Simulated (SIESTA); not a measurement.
One base run on HgPt (P1, 2 atoms in the cell) and variants with one or two settings moved

```yaml
crystal:
  lattice:
    - [2.97100, 0.00000, 0.00000]
    - [0.00000, 2.97100, 0.00000]
    - [0.00000, 0.00000, 3.82500]
  atoms:
    - { symbol: Hg, position: [0.01234, 0.02208, 0.98440] }
    - { symbol: Pt, position: [0.48766, 0.47792, 0.51560] }
```

Base run A: SIESTA with GGA PBEsol, numerical atomic orbitals TZP, PseudoDojo PBEsol standard norm-conserving potentials (rewritten from UPF to PSML), self-consistent single point.

Its settings: XC.functional = GGA; XC.authors = PBEsol; potentials = PseudoDojo PBEsol standard; PAO.BasisSize = TZP; PAO.EnergyShift = 0.01 Ry; MeshCutoff = 350 Ry; kgrid.MonkhorstPack = 11 11 8; OccupationFunction = FD; ElectronicTemperature = 0.1 eV; MaxSCFIterations = 150; SCF.Mixer.Method = Broyden; SCF.Mixer.Weight = 0.1; SCF.Mixer.History = 6; SCF.DM.Tolerance = 1.0E-04.

The starting cell comes from a database of published, mostly measured structures (it also holds non-ambient and calculated ones), without a prior relaxation at this level. Its atoms were displaced at random from the sites of space group no. 123. Spin polarisation is off. Values carry the incompleteness of an atom-centred basis. In the base run, forces exceed 1 eV/Å.

ΔF is the free energy per atom less that of run A. A dash stands where there is no value to compare (another energy zero, another basis or no entropy term, no result, no spin, no clean gap, or a mesh too coarse for one). Absolute energies have different zeros for different potentials, functionals, Hubbard and dispersion terms and are not compared across them.

Runs:
- B: lattice scaled by 1.03
- C: kgrid.MonkhorstPack: 11 11 8 → 12 12 10; ElectronicTemperature: 0.1 eV → 0.03 eV
- D: kgrid.MonkhorstPack: 11 11 8 → 8 8 6
- E: ElectronicTemperature: 0.1 eV → 0.002 eV
- F: XC.functional: GGA → LDA; XC.authors: PBEsol → PW92; pseudopotentials: PseudoDojo PBEsol standard → PseudoDojo LDA standard [LDA PW92]
- G: SCF.DM.Tolerance: 1.0E-04 → default; SCF.DM.Converge: default → false; SCF.H.Converge: default → false; SCF.FreeE.Converge: default → true; SCF.FreeE.Tolerance: default → 1.0E-10 eV
- H: MeshCutoff: 350 Ry → 402 Ry (rounded up to the same real-space grid as in A, so no test of convergence)
- I: PAO.SplitNorm: default → 0.15 (which is the default value, so the basis is that of A)
- J: PAO.BasisSize: TZP → TZDP
- K: MeshCutoff: 350 Ry → 400 Ry (again the same real-space grid as in A)

```csv
run,ΔF (meV/atom),pressure (GPa),largest force (eV/Å),k-points,basis size
A,0.00,0.92,1.603,490,50
B,71.9,-14.11,0.980,490,50
C,3.3,0.79,1.610,791,50
D,-3.1,0.86,1.621,223,50
E,4.5,0.86,1.600,490,50
F,–,-3.84,1.507,490,50
G,0.00,0.92,1.603,490,50
H,0.00,0.92,1.603,490,50
I,0.00,0.92,1.603,490,50
J,–,1.01,1.561,490,56
K,0.00,0.92,1.603,490,50
```

Run D against A: The free energy goes down by 3.1 meV/atom, the pressure hardly changes (0.92 to 0.86 GPa) and the largest force goes from 1.603 to 1.621 eV/Å.

Run I against A: The free energy, the pressure (0.92 GPa) and the largest force (1.603 eV/Å) stay the same, since the run only writes out the default. It doesn't show how much the split norm matters.
